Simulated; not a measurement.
```xyz
4
Lattice="4.6365 0.0000 0.0000 2.3183 4.0154 0.0000 0.0000 0.0000 7.4622" Properties=species:S:1:pos:R:3 pbc="T T T"
Mg     2.3183     1.3385     7.4525
Mg     4.6365     2.6769     3.7214
Te     2.3183     1.3385     2.8155
Te     4.6365     2.6769     6.5466
```

No spin polarisation.

All numbers come from DFT with PBE, PAW potentials and a 420 eV plane-wave cutoff, scalar-relativistic without spin-orbit coupling. Settings: 8×8×5 k-points, 0.05 eV Fermi–Dirac smearing.

Problem. What space group does the calculation give?

Solution. P6_3mc (No. 186).

Problem. What is the computed mean in-plane stress (compression positive)?

Solution. -0.4 GPa.

The cells carry an imposed strain or load. Whether these cells are dynamically stable was not tested. The cell was made from MgTe in the wurtzite structure (space group P6_3mc, No. 186) by this change: biaxial strain +0.60 %, plane normal [001], relaxed out of plane.
